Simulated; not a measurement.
Surface energy of the (11-20) surface of 4H silicon carbide in its 1x1 cell (cut with top plane 4 C + 4 Si, bottom plane 4 C + 4 Si), relaxed from an ideal cut (the real face may reconstruct), outermost plane spacing 1.55 Å in the ideal cut, from a spin-polarised start, worked from total energies, which count from the potentials' own zero.

Method: PBE (plane waves to 420 eV, PAW).

Set-up: 64 atoms, C32Si32, 10.8 Å thick at the start; mesh 5x3x1; 0.025 eV smearing; dipole correction on; all atoms relaxed; held to the start's symmetry, so lower structures may exist; spin-polarised from one start with parallel moments (other orders not tried), no spin-orbit, no U. The starting moment vanished.

```
quantity                                                value
---------------------------------------------  --------------
slab, C32Si32                                  -28370.4982 eV
bulk cell, C4Si4, on the slab's in-plane mesh   -3548.6464 eV
area of one face                                    54.284 Å²
```

### Question
What surface energy follows, as the mean over the slab's two faces?

### Answer
the slab holds N = 8 bulk cells, so E(slab) − N·E(bulk) = 18.673 eV. Divided by 2A = 108.57 Å² this is 172.0 meV/Å², and with 1 eV/Å² = 16.02 J/m², γ = 2.76 J/m².
